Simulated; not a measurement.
**Point defects in Ca**

Consider a 12-atom supercell of Ca in the fcc (Cu type) structure (space group Fm-3m, No. 225; a = 5.5265 Å) at its relaxed geometry.

One neutral defect a cell, atoms relaxed at fixed cell.

Calculations: unnamed code, PBE, PAW, cutoff 420 eV, spin-orbit coupling left out.

```json
[
 {"variant": "perfect supercell", "largest displacement of a host atom from its site in the perfect cell": "–", "pressure": "0.0 GPa"},
 {"variant": "H interstitial (started 2.39 Å from the nearest host atom), symmetric start", "largest displacement of a host atom from its site in the perfect cell": "0.16 Å", "pressure": "0.0 GPa"},
 {"variant": "H interstitial (started 2.76 Å from the nearest host atom)", "largest displacement of a host atom from its site in the perfect cell": "0.06 Å", "pressure": "-0.4 GPa"},
 {"variant": "Li interstitial (started 2.76 Å from the nearest host atom)", "largest displacement of a host atom from its site in the perfect cell": "?", "pressure": "?"},
 {"variant": "K on a Ca site", "largest displacement of a host atom from its site in the perfect cell": "0.06 Å", "pressure": "0.6 GPa"},
 {"variant": "Sc on a Ca site", "largest displacement of a host atom from its site in the perfect cell": "0.09 Å", "pressure": "-0.8 GPa"}
]
```

Q: Complete the table.

A: 
- Li interstitial (started 2.76 Å from the nearest host atom), largest displacement of a host atom from its site in the perfect cell: 0.18 Å
- Li interstitial (started 2.76 Å from the nearest host atom), pressure: 1.2 GPa

In so small a cell the defect repeats every few ångströms: this is an ordered compound, not a dilute defect. Defects with a symmetric start kept the site's symmetry and may sit on a saddle; the others started slightly shaken. The final runs are not spin-polarised.
